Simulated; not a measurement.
Consider TlBr in the CsCl type structure (space group Pm-3m, No. 221; a = 4.053 Å). Axes: x, y, z lie along the cube axes.

All numbers come from PBE (PAW, no spin-orbit coupling).

Before the change:

The band gap comes out as 1.99 eV. The smallest direct gap is 1.99 eV.

It is then changed as follows: biaxial strain −0.50 %, plane normal [001], relaxed out of plane (Cartesian); in-plane vectors clamped, the third vector and the atoms free.

Q: Estimate the effect on the out-of-plane strain, energy relative to the base, band gap and smallest direct gap.

A: The out-of-plane strain is +0.31 %; the energy hardly moves; the band gap drops by 0.047 eV to 1.95 eV; the smallest direct gap shrinks by 0.02 eV to 1.97 eV.

With Tl present, leaving out spin-orbit coupling can change the band edges. Stability against distortions was not tested.
